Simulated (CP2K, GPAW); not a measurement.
A GPAW input for a self-consistent single point of Y2C (P1, 3 atoms in the cell) (DFT PBEsol, plane waves, GPAW PAW datasets PBEsol (made by gpaw-setup)):

```python
from ase import Atoms
from ase.units import GPa
from gpaw import GPAW, PW

atoms = Atoms(['Y', 'Y', 'C'],
              cell=[[1.810135, 1.045082, 6.116923],
                    [-1.810135, 1.045082, 6.116923],
                    [0.000000, -2.090164, 6.116923]],
              scaled_positions=[[0.771238, 0.738496, 0.714143],
                                [0.279709, 0.255036, 0.245016],
                                [-0.050947, 0.006468, 0.040840]],
              pbc=True)

calc = GPAW(mode=PW(900),
            xc='PBEsol',
            kpts={'size': (6, 6, 6), 'gamma': True},
            occupations={'name': 'methfessel-paxton', 'width': 0.272, 'order': 0},
            nbands=-9,
            convergence={'density': 1e-05, 'energy': 1e-05},
            symmetry={'symmorphic': False, 'tolerance': 0.0005},
            maxiter=150)

atoms.calc = calc

energy = atoms.get_potential_energy()
print('Energy (eV):', round(energy, 6))
forces = atoms.get_forces()
print('Forces (eV/Ang):')
print(forces.round(5))
stress = atoms.get_stress()
print('Stress (GPa, Voigt):', (stress / GPa).round(4))
```

Q: Give the CP2K input for the same structure, mesh, smearing and functional.

A: This is the input that was run; spellings and numerical settings could be chosen otherwise.

```
&GLOBAL
  PROJECT run
  RUN_TYPE ENERGY_FORCE
  PRINT_LEVEL MEDIUM
&END GLOBAL
&FORCE_EVAL
  METHOD Quickstep
  STRESS_TENSOR ANALYTICAL
  &DFT
    BASIS_SET_FILE_NAME BASIS_MOLOPT
    POTENTIAL_FILE_NAME GTH_POTENTIALS
    &QS
      METHOD GPW
      EPS_DEFAULT 1E-10
    &END QS
    &MGRID
      CUTOFF 500
      REL_CUTOFF 40
      NGRIDS 5
    &END MGRID
    &SCF
      SCF_GUESS ATOMIC
      EPS_SCF 1E-7
      MAX_SCF 100
      ADDED_MOS 5
      &DIAGONALIZATION
        ALGORITHM STANDARD
      &END DIAGONALIZATION
      &MIXING
        METHOD BROYDEN_MIXING
        ALPHA 0.3
        NBUFFER 12
      &END MIXING
      &SMEAR ON
        METHOD GAUSSIAN
        SIGMA [eV] 0.272
      &END SMEAR
    &END SCF
    &KPOINTS
      SCHEME MONKHORST-PACK 6 6 6
      GAMMA_CENTERED T
    &END KPOINTS
    &XC
      &XC_FUNCTIONAL
        &PBE
          PARAMETRIZATION PBESOL
        &END PBE
      &END XC_FUNCTIONAL
    &END XC
    &PRINT
      &MO
        EIGENVALUES T
        OCCUPATION_NUMBERS T
        NDIGITS 8
        FILENAME mo
        &EACH
          QS_SCF 0
        &END EACH
        ADD_LAST NUMERIC
      &END MO
      &MULLIKEN ON
      &END MULLIKEN
    &END PRINT
  &END DFT
  &SUBSYS
    &CELL
      ABC 6.46417300 6.46417291 6.46417299
      ALPHA_BETA_GAMMA 32.52348639 32.52348696 32.52348572
      PERIODIC XYZ
    &END CELL
    &COORD
      SCALED
      Y        0.77123800     0.73849600     0.71414300
      Y        0.27970900     0.25503600     0.24501600
      C       -0.05094700     0.00646800     0.04084000
    &END COORD
    &KIND Y
      BASIS_SET DZVP-MOLOPT-SR-GTH-q11
      POTENTIAL GTH-PBE-q11
    &END KIND
    &KIND C
      BASIS_SET DZVP-MOLOPT-SR-GTH-q4
      POTENTIAL GTH-PBE-q4
    &END KIND
  &END SUBSYS
  &PRINT
    &FORCES ON
    &END FORCES
    &STRESS_TENSOR ON
    &END STRESS_TENSOR
  &END PRINT
&END FORCE_EVAL
```

Basis, cutoffs, solver keys and any potentials are the target program's own. This input uses DFT PBEsol, GPW, DZVP-MOLOPT-SR-GTH basis, GTH-PBE potentials (GTH_POTENTIALS).

The starting cell comes from a database of computed structures (which also holds hypothetical and non-ambient phases and stackings), without a prior relaxation at this level. Its atoms were displaced at random from the sites of space group no. 166.
